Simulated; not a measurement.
```xyz
4
Lattice="3.8904 0.0000 0.0000 -1.9452 3.3692 0.0000 0.0000 0.0000 6.8498" Properties=species:S:1:pos:R:3 pbc="T T T"
Cu     1.9452     1.1231     4.0502
Cu     0.0000     2.2461     2.7997
I      0.0000     2.2461     5.3606
I      1.9452     1.1231     1.4892
```

No spin polarisation.

The values are results of r2SCAN+rVV10, no SOC, earlier PAW set, not measurements. Γ-centred 9×9×5 mesh, Fermi–Dirac width 0.05 eV.

### Question
Predict the valence-band top at Γ, band gap, electron mass and gap character.

### Answer
The valence-band top at Γ (three highest levels, from the VBM) is 0.00, 0.00, -0.55 eV. The band gap comes out as 2.01 eV. The electron mass is 0.14 mₑ along c, 0.34 mₑ across (at Γ) and the gap character is direct at Γ.

Spin-orbit coupling, missing from the scalar runs, can matter with I. The cells carry an imposed strain or load. Masses are band curvatures over ±0.01 Å⁻¹ around the edge. No phonon test of stability was made. The final runs are not spin-polarised. The cell was made from CuI (space group P-3m1, No. 164; a cell from a computed database, its experimental status unchecked; layered, stacked along the Cartesian z axis) by this change: isotropic strain −4.99 %. This is not the structure that CuI has at room temperature and ambient pressure.
